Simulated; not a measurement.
A 63-atom cell of Ti vacancy + Cu on the Ti site in rock-salt TiN, charge 0, off equilibrium (a step of a relaxation). All values below come from PBE, PAW (plane waves to 420 eV). 4×4×4 shifted k-points, no spin polarisation. The relaxation began from host sites. No random moves were made, so the site's symmetry is held.

```
63
Lattice="8.494 0.000 0.000 0.000 8.494 0.000 0.000 0.000 8.494" Properties=species:S:1:pos:R:3 pbc="T T T"
Cu     0.000     1.889     1.889
Ti     2.060     0.007     2.074
Ti     2.060     2.074     0.007
N      0.000    -0.077     2.200
N      0.000     2.200    -0.077
N      2.154     0.004     0.004
N      2.171     2.138     2.138
Ti     0.000     0.054     4.205
Ti     0.000     2.028     6.426
Ti     2.067    -0.004     6.425
Ti     2.092     2.127     4.246
N      0.000    -0.009     6.318
N      0.000     2.146     4.329
N      2.122     0.005     4.242
N      2.120     2.123     6.384
Ti     0.000     4.205     0.054
Ti     0.000     6.426     2.028
Ti     2.092     4.246     2.127
Ti     2.067     6.425    -0.004
N      0.000     4.329     2.146
N      0.000     6.318    -0.009
N      2.122     4.242     0.005
N      2.120     6.384     2.123
Ti     0.000     4.218     4.218
Ti     0.000     6.441     6.441
Ti     2.102     4.253     6.380
Ti     2.102     6.380     4.253
N      0.000     4.262     6.375
N      0.000     6.375     4.262
N      2.122     4.255     4.255
N      2.121     6.372     6.372
Ti     4.247     0.013     0.013
Ti     4.247     2.103     2.103
Ti     6.434     0.007     2.074
Ti     6.434     2.074     0.007
N      4.247     0.007     2.119
N      4.247     2.119     0.007
N      6.340     0.004     0.004
N      6.323     2.138     2.138
Ti     4.247     0.010     4.236
Ti     4.247     2.121     6.387
Ti     6.427    -0.004     6.425
Ti     6.402     2.127     4.246
N      4.247     0.003     6.375
N      4.247     2.124     4.248
N      6.372     0.005     4.242
N      6.373     2.123     6.384
Ti     4.247     4.236     0.010
Ti     4.247     6.387     2.121
Ti     6.402     4.246     2.127
Ti     6.427     6.425    -0.004
N      4.247     4.248     2.124
N      4.247     6.375     0.003
N      6.372     4.242     0.005
N      6.373     6.384     2.123
Ti     4.247     4.248     4.248
Ti     4.247     6.370     6.370
Ti     6.392     4.253     6.380
Ti     6.392     6.380     4.253
N      4.247     4.246     6.378
N      4.247     6.378     4.246
N      6.372     4.255     4.255
N      6.373     6.372     6.372
```

### Question
Which atoms (counted from 1) feel the largest forces, and how much energy is released by the end of this relaxation?

### Answer

| atom | Fx | Fy | Fz | size (eV/Å) |
|---|---|---|---|---|
| Cu1 | 0.00 | -0.26 | -0.26 | 0.37 |
| Ti9 | 0.00 | 0.17 | 0.00 | 0.17 |
| Ti17 | 0.00 | 0.00 | 0.17 | 0.17 |
| Ti3 | 0.11 | 0.10 | 0.00 | 0.15 |
| Ti2 | 0.11 | 0.00 | 0.10 | 0.15 |
| Ti34 | -0.11 | 0.00 | 0.10 | 0.15 |
| Ti35 | -0.11 | 0.10 | 0.00 | 0.15 |
Relaxation lowers the energy by 0.069 eV.
